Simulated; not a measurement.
```xyz
24
Lattice="3.7588 0.0000 0.0000 -1.8794 3.2552 0.0000 0.0000 0.0000 73.3471" Properties=species:S:1:pos:R:3 pbc="T T T"
La     0.0000     0.0000     0.0269
La     0.0000     4.3403     3.0770
La     0.0000     2.1701     6.1014
La     0.0000     0.0000     9.1793
La     0.0000     4.3403    12.2037
La     0.0000     2.1701    15.2537
La     0.0000     4.3403    18.3261
La     0.0000     2.1701    21.4036
La     0.0000     4.3403    24.4760
La     0.0000     2.1701    27.5260
La     0.0000     0.0000    30.5504
La     0.0000     4.3403    33.6283
La     0.0000     2.1701    36.6527
La     0.0000     0.0000    39.7028
La     0.0000     2.1701    42.7751
La     0.0000     0.0000    45.8527
La     0.0000     2.1701    48.9250
La     0.0000     0.0000    51.9751
La     0.0000     4.3403    54.9995
La     0.0000     2.1701    58.0774
La     0.0000     0.0000    61.1018
La     0.0000     4.3403    64.1518
La     0.0000     0.0000    67.2242
La     0.0000     4.3403    70.3017
```

Method: PBE (plane waves to 420 eV, PAW). Spin–orbit coupling is left out. Its k-point mesh 27×27×2, Fermi–Dirac width 0.1 eV.

Q: Which polytype is this, and how does it compare with the cubic form?

A: La 24R (hcccchhh), stacking ACBACBCBCBACBABABACBACAC, hexagonality 50 %, space group R-3m (a stacking that need not occur in nature); +10 meV/atom against 3C, layer spacing over a = 0.8131 (ideal 0.8165).
